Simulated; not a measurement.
**V_Al+V_O (corundum host)**

Method: PBE, PAW (plane waves to 420 eV). The supercell holds 120 host sites (2×2×1 repeats of the unit cell), with a 2×2×2 Γ-centred k-point sampling for the final energies. Sites at the start: the Al site; O 1.87 Å away. Energies of charged states are corrected for periodic images (point charge plus alignment at distant sites). Dielectric constants: PBE linear response of the host. Host gap at this level: 5.85 eV. Finite-size and sampling errors can reach tenths of an eV here. PBE underestimates the host's gap, which shifts levels and can delocalise carriers. Spin–orbit coupling is left out. Each state is the lowest found from its start.

Formation energies E_f are given with the Fermi level at the valence-band maximum. Chemical conditions: Al-rich (Δμ(Al) = 0.00 eV, Δμ(O) = -4.96 eV; only phases computed here count, gases as isolated molecules at 0 K); O-rich (Δμ(Al) = -7.45 eV, Δμ(O) = 0.00 eV; only phases computed here count, gases as isolated molecules at 0 K). Reference phases: Al: fcc Al, O: O2 molecule in a box.

```tsv
charge	moment (μB)	point group	largest move off a lattice site (Å)	image correction with alignment (eV)	E_f, Al-rich (eV)	E_f, O-rich (eV)	above the lowest spin state (eV)
+1	2.0	C1	0.28	-0.16	6.44	3.96	0.00
+1†	not spin-polarised	–	0.28	-0.15	–	–	0.23
0	1.0	C1	0.28	0.00	6.79	4.31	0.00
0	1.0	C1	0.28	0.00	6.79	4.31	0.00
−1	0.0	C1	0.29	0.44	7.66	5.18	0.00
−1	not spin-polarised	C1	0.29	0.44	7.66	5.18	0.00
```

† Higher in energy, and not settled: a level is filled in part.

Point groups are those of the whole cell at tolerances of 0.03 and 0.1 Å ("near" where only the looser one holds); none is given for unsettled states.

Starting moments that weren't kept: charge 0 began with 3 μB and ended with 1.0; charge −1 began with 2 μB and ended with 0.0.

Transition levels above the valence-band maximum: ε(+1/0) = 0.35 eV; ε(0/−1) = 0.87 eV. On the lower envelope of the bound states, inside the gap: (+1/0) at 0.35 eV; (0/−1) at 0.87 eV. Only the charges +1, 0 and −1 were run, so levels to more negative charges, higher in the gap, aren't ruled out.

Flagged in the runs: a host whose relaxation on this sampling wasn't shown to rest.

All states together cost very roughly 5 core-hours.
